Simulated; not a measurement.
Al (fcc), Σ9 (114) [1-10] symmetric tilt. One Si atom replaces one Al atom in a bicrystal of 34 atoms (one solute to 35 Å² of one boundary, a high coverage); atoms relaxed, cell held. Energies count from the site farthest from both boundaries, which lies only 3.9 Å away; negative means that the solute is drawn to the site. The cell is neutral. k-points: Γ-centred 3×11×2 mesh; occupations: Fermi-Dirac, 0.10 eV; spin polarisation not allowed. No spin-orbit coupling.

Sites tried, by distance from the nearest boundary plane (Å): 0.00, 0.00, 1.35, 1.38.

Task: Does Si segregate by PBE, and with what energy at each site?

Result: 0.00 Å: 0.06 eV; 0.00 Å: 0.29 eV; 1.35 Å: 0.07 eV; 1.38 Å: 0.14 eV. No site tried binds it by more than 0.05 eV.
